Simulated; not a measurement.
## CoCl2: one layer a cell, next layer shifted by a/√3 one way, start R-3m

Base system: CoCl$_{2}$ (space group R-3m, No. 166; a = 3.5254 Å, c = 17.1564 Å (hexagonal axes); ferromagnetic; layered, stacked along the Cartesian z axis).

Perturbation: the layers are restacked (one layer a cell, next layer shifted by a/√3 one way, start R-3m; a/√3 is a third of the long diagonal of a hexagonal layer's cell, and shifts in brackets are in units of the in-plane vectors) and relaxed. The base's layers are shifted by as much the other way. Here the Cl atoms on the two sides of each gap between layers sit directly on top of each other.

Computed with r2SCAN+rVV10 (PAW, without spin-orbit coupling). Γ-centred 11×11×11 mesh, Fermi–Dirac width 0.05 eV.

Volume per atom: 22.35 Å³ (base 20.52 Å³)
Density: 3.22 g/cm³ (base 3.50 g/cm³)
Lattice parameter a: 3.519 Å (base 3.525 Å)
c/a ratio: 5.327 (base 4.867)
Shortest interatomic distance: 2.427 Å (base 2.428 Å)
Energy relative to the base (σ→0): +17 meV/atom
Band gap: 1.52 eV (base 1.51 eV)
Gap character (in this cell's own zone, which can be folded): indirect, F → a point between H₀ and L, near H₀ (base indirect, F → H₀)
Width of the top valence band: 0.85 eV (base 0.83 eV)
Magnetic state: ferromagnetic (base ferromagnetic)
Largest site moment: 2.60 μB (base 2.60 μB)
Gap between layers: 3.59 Å

Final structure:

```yaml
crystal:
  lattice:
    - [1.75969, 1.01596, 6.24949]
    - [-1.75969, 1.01596, 6.24949]
    - [0.00000, -2.03192, 6.24949]
  atoms:
    - { symbol: Cl, position: [0.09586, 0.09586, 0.09586] }
    - { symbol: Co, position: [0.50000, 0.50000, 0.50000] }
    - { symbol: Cl, position: [0.90414, 0.90414, 0.90414] }
```

By symmetry no force acts to slide the layers, so the relaxation can't leave this stacking even if it is unstable to sliding. No phonon test of stability was made. No Hubbard U is applied and the magnetic state is the run's own (CoCl2 ferromagnetic); other magnetic orders, which need larger cells, were not tried and can change the gap.
